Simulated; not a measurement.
## A computed series for PbS: response to strain

Base system: PbS (space group Cmcm, No. 63; a = 4.112 Å, b = 11.627 Å, c = 4.268 Å; a cell from a computed database, its experimental status unchecked; a molecular crystal). Axes: x, y, z lie along a, b, c of the conventional cell.

Strains are applied to the cell and any free atomic positions relax; under biaxial strain the out-of-plane vector relaxes too; under stress the whole cell relaxes.

All numbers come from plane-wave PAW DFT at the PBE-D3(BJ) level (unnamed code 420 eV), without spin-orbit coupling.

```json
[
 {"variant": "base", "smallest direct gap": "1.09 eV", "band gap": "1.06 eV", "gap character": "indirect, k = (0.444, -0.444, 3/8) in the run's primitive reciprocal basis → Σ₀–Γ (27 % along)"},
 {"variant": "biaxial strain −3.75 %, plane normal [001], relaxed out of plane", "smallest direct gap": "0.93 eV", "band gap": "0.65 eV", "gap character": "indirect, T–Y (22 % along) → Σ₀–Γ (27 % along)"},
 {"variant": "biaxial strain −3.29 %, plane normal [001], relaxed out of plane", "smallest direct gap": "0.97 eV", "band gap": "0.70 eV", "gap character": "indirect, T–Y (22 % along) → Σ₀–Γ (27 % along)"},
 {"variant": "biaxial strain −1.57 %, plane normal [001], relaxed out of plane", "smallest direct gap": "1.07 eV", "band gap": "0.90 eV", "gap character": "indirect, k = (0, 0.444, 3/8) in the run's primitive reciprocal basis → Σ₀–Γ (27 % along)"},
 {"variant": "biaxial strain −1.23 %, plane normal [001], relaxed out of plane", "smallest direct gap": "1.08 eV", "band gap": "0.93 eV", "gap character": "indirect, k = (0, 0.444, 3/8) in the run's primitive reciprocal basis → Σ₀–Γ (27 % along)"},
 {"variant": "biaxial strain +0.61 %, plane normal [001], relaxed out of plane", "smallest direct gap": "1.09 eV", "band gap": "1.08 eV", "gap character": "indirect, k = (0, 0.444, 3/8) in the run's primitive reciprocal basis → T–Y (22 % along)"},
 {"variant": "biaxial strain +3.90 %, plane normal [001], relaxed out of plane", "smallest direct gap": "1.11 eV", "band gap": "1.03 eV", "gap character": "indirect, Σ₀–Γ (30 % along) → T–Y (22 % along)"},
 {"variant": "isotropic strain +0.65 %", "smallest direct gap": "1.11 eV", "band gap": "1.09 eV", "gap character": "indirect, k = (0.444, -0.444, 3/8) in the run's primitive reciprocal basis → Σ₀–Γ (27 % along)"},
 {"variant": "uniaxial strain ε_yy = −0.23 %", "smallest direct gap": "1.08 eV", "band gap": "1.06 eV", "gap character": "indirect, k = (0.444, -0.444, 3/8) in the run's primitive reciprocal basis → Σ₀–Γ (27 % along)"},
 {"variant": "uniaxial stress, 1 GPa compression along z", "smallest direct gap": "1.06 eV", "band gap": "1.05 eV", "gap character": "indirect, k = (0.444, -0.444, 3/8) in the run's primitive reciprocal basis → k = (0.444, 0.444, 0) in the run's primitive reciprocal basis"}
]
```

Spin-orbit coupling, missing from the scalar runs, can matter with Pb. Stability under load was not tested beyond the relaxation. The program warned that a D3 coordination switch lies within reach, so dispersion energies are less smooth here. This is not the structure that PbS has at room temperature and ambient pressure.
